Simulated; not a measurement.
# Worked sum: surface energy of the SnO2(110) slab, the mean of its two faces

Subject: the surface energy of the SnO2(110) slab, the mean of its two faces. Reaction: 6 SnO2 (rutile) → cell A.

A: a slab of SnO2 (rutile, P4₂/mnm) cut along (110), 18 atoms, rectangular cell of 3.24 × 6.83 Å (22.1 Å²), symmetry Pmmm, 9.5 Å thick under 16 Å of vacuum, in-plane vectors held at the crystal's; planes from bottom to top: (O | Sn2O2 | O) × 3; all atoms within 0.5 Å of the crystal's sites, so no reconstruction; spin state with PBE: run without spin.

Setting: static, neutral cells (PAW) whose structures rest at the PBE level. The program runs with its default PAW set. Other levels take these structures. The lattices are those relaxed with PBE, so at other levels the solids can be strained, which adds to the spread. A dispersion term (D3(BJ), or D4 for r2SCAN) was computed beside these levels and is taken off wherever the name lacks it. Spin-orbit coupling is left out.

Total energies of the cells in eV, at zero smearing width. They compare only within one column; the weights balance every element.

| cell | atoms | weight | r2SCAN | PBEsol |
|---|---|---|---|---|
| A: SnO2(110) slab | 18 | +1 | -43053.32476 | -42425.81998 |
| SnO2 (rutile) | 6 | −3 | -14352.35648 | -14143.02404 |

r2SCAN: (-43053.32476) − 3 × (-14352.35648) = 3.7447 eV; dividing by 2 × 22.106 Å² and converting at 16.022 J/m² per eV/Å² gives 1.36 J/m².

PBEsol: (-42425.81998) − 3 × (-14143.02404) = 3.2522 eV; dividing by 2 × 22.106 Å² and converting at 16.022 J/m² per eV/Å² gives 1.18 J/m².
